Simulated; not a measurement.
## WOF4: W → Pb

Start from WOF4 (space group I4, No. 79; a = 7.2103 Å, c = 3.9344 Å; a cell from a computed database, its experimental status unchecked; made of chains).

Perturbation: every W is replaced by Pb; the structure is relaxed again.

Level of theory: DFT with PBEsol, PAW potentials and a 420 eV plane-wave cutoff, scalar-relativistic without spin-orbit coupling. Γ-centred 13×13×13 mesh, Fermi–Dirac width 0.05 eV, for the changed cell.

| quantity | base | changed | shift |
|---|---|---|---|
| volume per atom | 17.05 Å³ | 12.97 Å³ | -4.08 Å³ |
| density | 4.48 g/cm³ | 6.39 g/cm³ | +1.91 g/cm³ |
| space group | I4 (No. 79) | I4/m (No. 87) | – |
| shortest interatomic distance | 1.734 Å | 2.050 Å | +0.316 Å |
| band gap (an upper bound: an edge found on the path is not a true extremum; the base alone) | 4.70 eV | 1.01 eV | -3.696 eV |
| magnetic state | not spin-polarised | ferromagnetic | – |
| largest site moment | 0.00 μB | 1.41 μB | +1.41 μB |

Cost of the whole job for the changed cell (relaxation, final SCF and bands): about 26 core-minutes (a rough figure).

The magnetic state is the one reached from the starting moments; the real material's order can differ, and small cells can't hold many antiferromagnetic ones. Spin-orbit coupling, missing from the scalar runs, can matter with Pb and W. Whether these cells are dynamically stable was not tested. As relaxed here, PbOF4 is a hypothetical phase, not in the database extracts checked. A gap here joins edges of opposite spin (a spin-flip gap). No dispersion term is included in the PBEsol runs.
